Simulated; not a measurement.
InSe on Bi2Se3 (facing atoms over hollows or bridges; layers strained to one cell), space group P3m1.

The geometry comes from a PBE+D3(BJ) relaxation.

```xyz
9
Lattice="4.1256 0.0000 0.0000 -2.0628 3.5728 0.0000 0.0000 0.0000 33.8800" Properties=species:S:1:pos:R:3 pbc="T T T"
Se     0.0000     2.3819     9.4321
Bi     2.0628     1.1909    11.0113
Se     0.0000     0.0000    12.9483
Bi     0.0000     2.3819    14.8807
Se     2.0628     1.1909    16.4572
Se     0.0000     2.3819    19.2460
In     0.0000     0.0000    20.4813
In     0.0000     0.0000    23.2820
Se     0.0000     2.3819    24.5210
```

Calculation: PBE+D3(BJ) with spin-orbit coupling (plane waves to 420 eV, PAW).  Its k-point mesh 9×9×1, Fermi–Dirac width 0.01 eV. A dipole correction is on.

Task: List the levels next to the gap at Γ of this cell's own (folded) zone, from the top of the valence band (the table ends after a fixed count of bands, which can cut a degenerate set).

Result: 
| band | E − E_v (eV) |
|---|---|
| v8 | -0.865 |
| v7 | -0.865 |
| v6 | -0.731 |
| v5 | -0.731 |
| v4 | -0.650 |
| v3 | -0.650 |
| v2 | 0.000 |
| v1 | 0.000 |
| c1 | 0.268 |
| c2 | 0.268 |
| c3 | 1.204 |
| c4 | 1.204 |
| c5 | 1.512 |
| c6 | 1.512 |
| c7 | 1.838 |
| c8 | 1.838 |
